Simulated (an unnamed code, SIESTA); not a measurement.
**One structure in several programs: ZrO₂ (P4_2/nmc, 6 atoms in the cell)**

Self-consistent single point.

```yaml
crystal:
  lattice:
    - [3.56345, 0.00000, 0.00000]
    - [0.00000, 3.56345, 0.00000]
    - [0.00000, 0.00000, 5.17186]
  atoms:
    - { symbol: Zr, position: [0.00000, 0.00000, 0.00000] }
    - { symbol: Zr, position: [0.50000, 0.50000, 0.50000] }
    - { symbol: O, position: [0.00000, 0.50000, 0.30177] }
    - { symbol: O, position: [0.00000, 0.50000, 0.80177] }
    - { symbol: O, position: [0.50000, 0.00000, 0.19823] }
    - { symbol: O, position: [0.50000, 0.00000, 0.69823] }
```

Shared settings, as the unnamed code writes them: kpoints.mp_grid.grid = 9 9 7; magnetization.spin_orbit = true; scf.occupations.method = fixed. Potentials and cutoffs stand in the table.

| code | model | pressure (GPa) | largest force (eV/Å) | gap on the mesh (eV) | cutoff |
|---|---|---|---|---|---|
| SIESTA | GGA PBE with spin-orbit coupling, numerical atomic orbitals DZP, PseudoDojo PBE fully relativistic norm-conserving potentials (rewritten from UPF to PSML) | – | 0.528 | 3.904 | grid 400 Ry |
| unnamed code | PBE with spin-orbit coupling, default PAW files | 10.94 | 0.156 | 4.148 | default |

A dash marks a value that a program does not give, or that is left out as unsure.

Gaps are read on the mesh. The unnamed code's pressure in the table is without the Pulay correction for the finite cutoff; with it, the pressure is 11.71 GPa.

The spread over the programs that give each value: largest force within 0.372 eV/Å; gap on the mesh within 0.244 eV.

SIESTA uses small atom-centred bases, whose incompleteness enters pressures, forces and empty levels differently from a plane-wave cutoff.

The starting cell comes from a database of computed structures (which also holds hypothetical and non-ambient phases and stackings), without a prior relaxation at this level. Its lattice was rescaled by a random factor within 2.5 % of one.

Keys are those of the unnamed code.
